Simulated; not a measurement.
The reference is Be in the hcp (Mg type) structure (space group P6_3/mmc, No. 194; a = 2.2645 Å, c = 3.5609 Å).

(Cell as relaxed with PBE.)

Levels (PAW, earlier PAW set): PBE (420 eV, no spin-orbit coupling); r2SCAN (500 eV, scalar-relativistic without spin-orbit coupling).

Each level relaxes its own structure.

```json
[
 {"base": "volume per atom", "PBE": "7.91 Å³", "r2SCAN": "7.90 Å³"},
 {"base": "lattice parameter a", "PBE": "4.279 bohr", "r2SCAN": "4.277 bohr"},
 {"base": "band gap", "PBE": "zero", "r2SCAN": "zero"}
]
```

Perturbation: a fraction x = 0.375 of the Be sites is given to Li, ordered in a cell of 8 atoms (starting symmetry P3m1) and fully relaxed.

```json
[
 {"quantity": "volume per atom", "PBE": "10.08 Å³", "r2SCAN": "10.13 Å³"},
 {"quantity": "mixing energy (to 0.01 eV only: unlike meshes or grids)", "PBE": "+0.20 eV/atom", "r2SCAN": "+0.21 eV/atom"}
]
```

PBE's volume per atom lies 0.044 Å³ below r2SCAN's (0.4 %); the two mixing energies are too close to be told apart with certainty at this accuracy. Neither level is exact; r2SCAN is the comparison here, not a measurement.

These are small ordered cells, not random alloys; other orderings at the same x differ. Stability against distortions was not tested. The mixing energy is counted from hcp Be and hcp Li, each relaxed at the same level; hcp is not the structure that Li has at room temperature and ambient pressure.
